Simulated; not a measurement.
# SiC: response to strain

The reference is SiC in the wurtzite structure (space group P6_3mc, No. 186; a = 3.0920 Å, c = 5.0743 Å). Axes: x lies along a and z along c of the hexagonal cell.

Strains are applied to the cell and any free atomic positions relax.

Calculations: PBE (PAW, spin-orbit coupling left out).

Notes on the quantities. energy relative to the base: free energy F.

```json
[
 {"case": "base", "electron mass": "0.27 mₑ along c, 0.44 mₑ across (at K)", "smallest direct gap": "3.94 eV", "band gap": "2.31 eV", "energy relative to the base": "0 meV/atom"},
 {"case": "tensor shear ε_xz = +0.33 %", "electron mass": "0.26 mₑ along z, 0.44 mₑ across (off the special points)", "smallest direct gap": "3.94 eV", "band gap": "2.30 eV", "energy relative to the base": "+0.2 meV/atom"},
 {"case": "tensor shear ε_xz = +2.00 %", "electron mass": "0.26 mₑ along z, 0.44 mₑ across (off the special points)", "smallest direct gap": "3.95 eV", "band gap": "2.20 eV", "energy relative to the base": "+7.9 meV/atom"},
 {"case": "tensor shear ε_xz = +1.00 %", "electron mass": "0.27 mₑ along z, 0.44 mₑ across (off the special points)", "smallest direct gap": "3.94 eV", "band gap": "___", "energy relative to the base": "___"},
 {"case": "tensor shear ε_xz = +1.67 %", "electron mass": "0.26 mₑ along z, 0.44 mₑ across (off the special points)", "smallest direct gap": "3.95 eV", "band gap": "2.23 eV", "energy relative to the base": "+5.5 meV/atom"},
 {"case": "tensor shear ε_xz = +1.33 %", "electron mass": "0.27 mₑ along z, 0.45 mₑ across (off the special points)", "smallest direct gap": "3.95 eV", "band gap": "2.25 eV", "energy relative to the base": "+3.5 meV/atom"},
 {"case": "tensor shear ε_xz = +0.67 %", "electron mass": "0.26 mₑ along z, 0.44 mₑ across (off the special points)", "smallest direct gap": "3.94 eV", "band gap": "2.29 eV", "energy relative to the base": "+0.9 meV/atom"}
]
```

**Question.** What belongs in the blanks?

**Answer.** 
- tensor shear ε_xz = +1.00 %, band gap: 2.27 eV
- tensor shear ε_xz = +1.00 %, energy relative to the base: +2.0 meV/atom

Masses are band curvatures over ±0.01 Å⁻¹ around the edge. Whether these cells are dynamically stable was not tested. Labels are those of the standard path for the cell's own space group.
